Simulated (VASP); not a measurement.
NaI: stress against strain

NaI (rock salt, Fm-3m, 32.707 Å³/atom and stress up to 0.07 GPa in the relaxed cell, cube axes along x, y and z) under an equal strain ε along x and y, with z held. PBEsol in VASP (plane waves, PAW), 480 eV, 8×8×8 Γ-centred mesh, Gaussian smearing 0.05 eV; ions are relaxed, or left where forces stay under 0.02 eV/Å, within the symmetry of each cell. Stress is positive for a compressed cell.

Here s stands for strain and y for stress xx.

| strain (%) | stress xx (GPa) |
|---|---|
| -1.50 | 0.82 |
| -1.00 | 0.55 |
| -0.50 | 0.30 |
| 0.00 | 0.07 |
| 0.50 | -0.14 |
| 1.00 | -0.34 |
| 1.50 | -0.53 |
| 3.00 | ? |

Problem. Using a straight line, estimate the missing y at s = 3.00 from the other rows, showing the fit.

Solution. Means: s 0, y 0.104. About the means, the sum of products is -3.1350 and the sum of squares of s is 7.0000; the slope is their ratio. Least squares gives y = 0.104 - 0.4479·s. Residuals (row less fit): 0.044, -0.002, -0.028, -0.034, -0.020, 0.004, 0.038; standard error 0.034 (degrees of freedom: 5). The slope gives the elastic constants C11 + C12 = 45 ± 1 GPa (± standard error of the fit, which holds the terms cut off). At the withheld row, y = 0.104 - 0.4479 × 3.0 = -1.240 GPa. The calculation gives -1.01 GPa, 0.230 GPa above the prediction (12.6 % of the range of y in the table). The row lies outside the fitted rows, so this is an extrapolation. From the scatter of the fitted rows alone, a prediction at this place has a standard error of 0.053 GPa, so the miss is 4.3 times that.

A polynomial of degree 2 through the 12 other runs of the series gives -0.99 there, so most of the miss is curvature that the fit leaves out. Spin-orbit coupling is left out, which can shift these values for the heavy elements here. Rows are the converged runs of the series near zero and its far end, less any whose ions stayed unrelaxed beside relaxed ones; series whose fitted rows scatter by over a few per cent of the range, as at a crossing or softening among them, aren't shown in this form. Most that stay on the fit to the last digits aren't either.
